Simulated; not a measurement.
Consider an 8-atom supercell of BN in the h-BN type structure (space group P6_3/mmc, No. 194; a = 2.4998 Å, c = 6.4129 Å; layered, stacked along the Cartesian z axis) at its relaxed geometry.

Method: PBEsol-D3(BJ), without spin-orbit coupling, earlier PAW set.

Modification: a neutral H interstitial (started 2.16 Å from the nearest host atom), atoms relaxed at fixed cell, starting from a slightly rattled geometry.

Predict the new largest displacement of a host atom from its site in the perfect cell.

The largest displacement of a host atom from its site in the perfect cell amounts to 0.69 Å, with the common drift of all atoms taken out. Nearly all of it is a slide of whole BN layers in opposite directions, which changes the stacking and brings B nearly above B, rather than a local distortion around the H atom.

Predict the new final site of the added atom.

The final site of the added atom comes out as 2 B at 1.50 Å (linear).

Other magnetic orders, which the real material may have, were not ruled out. In so small a cell the defect repeats every few ångströms: this is an ordered compound, not a dilute defect. Seeded moments were not kept for H interstitial (started 2.16 Å from the nearest host atom). The defect cell is spin-polarised and ends with 0.0 μB.
